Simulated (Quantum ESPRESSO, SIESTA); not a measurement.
## Code comparison for TaN (Fm-3m, 2 atoms in the cell)

Self-consistent single point.

```
TaN
1.0
    0.00000     2.21132     2.21132
    2.21132     0.00000     2.21132
    2.21132     2.21132     0.00000
Ta N
1 1
Cartesian
  2.21132   2.21132   2.21132
  0.00000   0.00000   0.00000
```

Shared settings, as Quantum ESPRESSO writes them: occupations = smearing; smearing = gauss; degauss = 0.0147 Ry; K_POINTS = automatic 9 9 9 0 0 0. Potentials and cutoffs stand in the table.

```csv
code,model,pressure (GPa),cutoff
SIESTA,"GGA PBE+U, numerical atomic orbitals TZP, PseudoDojo PBE standard norm-conserving potentials (rewritten from UPF to PSML)",2.05,grid 350 Ry
Quantum ESPRESSO,"PBE+U, PseudoDojo standard norm-conserving (PBE) pseudopotentials",0.24,85 Ry
```

Hubbard term: ortho-atomic; U Ta-5d 2 eV.

On SIESTA's run: spin-orbit coupling is off. Spin polarisation is off. The U value is a test value, and with U on an open shell several self-consistent states can exist.

The spread over the programs that give each value: pressure within 1.81 GPa.

SIESTA uses small atom-centred bases, whose incompleteness enters pressures, forces and empty levels differently from a plane-wave cutoff. The same U acts on different projectors in each program, which moves gaps, moments and pressures.

The starting cell comes from a database of computed structures (which also holds hypothetical and non-ambient phases and stackings), without a prior relaxation at this level.

Left out of this page: GPAW, Elk and FLEUR (not drawn, or without a comparable value).
